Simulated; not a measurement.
Where the default PAW files enter, the runs use the earlier of the program's two default sets.

Here is the system:

```
CELL_PARAMETERS angstrom
      2.90520     0.00000     0.00000
      0.00000    13.17145     0.00000
      0.00000     6.58572     3.80227
ATOMIC_POSITIONS crystal
  Si 0.25000 0.76892 0.05603
  Si 0.75000 0.23108 0.94397
  Si 0.75000 0.59387 0.63721
  Si 0.25000 0.40613 0.36279
  Si 0.25000 0.82495 0.58118
  Si 0.75000 0.17505 0.41882
  N  0.25000 0.66667 0.00000
  N  0.75000 0.33333 0.00000
  N  0.25000 0.03081 0.63904
  N  0.75000 0.96919 0.36096
  N  0.75000 0.70066 0.26853
  N  0.25000 0.29934 0.73147
  N  0.25000 0.66985 0.62949
  N  0.75000 0.33015 0.37051
```

Space group of this cell: P6_3/m. The cell is taken as given.

Method: r2SCAN (plane waves, PAW).

The current runs along the normal of the first two printed vectors; no spin-orbit coupling. Scaled by the factor s: the length along the current (ions clamped). The meshes follow the cell: 10×6×8 and 10×4 across at s = 0.97, 10×8×8 and 10×4 across at s = 1.00, 10×6×8 and 10×4 across at s = 1.03. κ is read at the point of an energy grid (steps of 0.23 to 0.24 eV) near mid-gap: 2.415, 2.415 and 2.52 eV above the valence top at s = 0.97, 1.00 and 1.03, for gaps of 4.88, 5.00 and 5.06 eV on the mesh.

| s | mean pressure (GPa) | slowest mid-gap decay constant κ (1/Å) |
|---|---|---|
| 0.97 | 8.5 | ? |
| 1.00 | 0.1 | 0.392 |
| 1.03 | -6.9 | 0.369 |

Problem. Take the slope of the slowest mid-gap decay constant κ against ln s from the two given rows, extrapolate to s = 0.97, and say what the run there gives.

Solution. Slope = (0.369 − 0.392) / ln 1.03 = -0.778 1/Å. The line gives 0.392 + (-0.778) × ln 0.97 = 0.416 1/Å. The run gives 0.407 1/Å, 0.009 1/Å under the line, 37 % of the predicted step. Part of this small miss may come from the energy grid, whose points don't lie equally close to mid-gap in the three runs.
